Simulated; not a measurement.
GaP under load (space group I-4m2), PBE with spin-orbit coupling, rigid bands. Condition of this run: biaxial stress in (001) of 4.2 GPa (compression positive) (the target of the relaxation). Band gap 1.25 eV, N_c = 2.52e19 cm⁻³ and N_v = 9.79e18 cm⁻³ at 300 K, conductivity masses along x (a = (0.00, 2.65, 2.78) Å; b = (2.65, 0.00, 2.78) Å; c = (2.65, 2.65, 0.00) Å) of 0.405 mₑ (electrons) and 0.332 mₑ (holes). Take k_BT = 0.02585 eV.

Task: What thermal injection velocity √(2k_BT/πm) limits a ballistic channel along the direction named?

Result: 8.45e6 cm/s for electrons and 9.34e6 cm/s for holes, a ratio of √(m_h/m_e) = 0.905, for dilute carriers.

Task: What built-in voltage has an abrupt junction with N_A = 1e17 and N_D = 1e18 cm⁻³, all dopants ionised?

Result: V_bi = E_g/e − (k_BT/e) ln(N_c N_v/(N_A N_D)) = 1.25 − 0.02585 × 7.81 = 1.05 V, for the computed gap.

Task: Find the intrinsic carrier density and the intrinsic Fermi level.

Result: n_i = √(N_c N_v) exp(−E_g/2k_BT) = 1.57e19 × exp(−24.18) = 5.0e8 cm⁻³. The level lies (k_BT/2) ln(N_v/N_c) = -12 meV from mid-gap (positive towards the conduction band). Each 0.1 eV added to the gap lowers n_i by a factor of 6.9.

Rigid bands with the computed gap; masses take one relaxation time for all states. Geometry: cell and atoms relaxed with PBEsol.
